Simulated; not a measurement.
AlAs under load (space group R3m), r2SCAN with spin-orbit coupling, rigid bands. Condition of this run: uniaxial stress along [111] of 1 GPa (compression positive) (the target of the relaxation). Band gap 1.68 eV, N_c = 1.74e19 cm⁻³ and N_v = 1.23e19 cm⁻³ at 300 K, direction-averaged conductivity masses of 0.330 mₑ (electrons) and 0.530 mₑ (holes). Take k_BT = 0.02585 eV.

What built-in voltage has an abrupt junction with N_A = 1e17 and N_D = 1e17 cm⁻³, all dopants ionised?

V_bi = E_g/e − (k_BT/e) ln(N_c N_v/(N_A N_D)) = 1.68 − 0.02585 × 9.97 = 1.42 V, for the computed gap.

Find the intrinsic carrier density and the intrinsic Fermi level.

n_i = √(N_c N_v) exp(−E_g/2k_BT) = 1.46e19 × exp(−32.49) = 1.1e5 cm⁻³. The level lies (k_BT/2) ln(N_v/N_c) = -4 meV from mid-gap (positive towards the conduction band). Each 0.1 eV added to the gap lowers n_i by a factor of 6.9.

What thermal injection velocity √(2k_BT/πm) limits a ballistic channel?

9.37e6 cm/s for electrons and 7.39e6 cm/s for holes, a ratio of √(m_h/m_e) = 1.27, for dilute carriers and the direction-averaged masses. Under this load holes are much lighter along [111] than across it, so a real channel's hole velocity depends on its direction.

Rigid bands with the computed gap; masses take one relaxation time for all states.
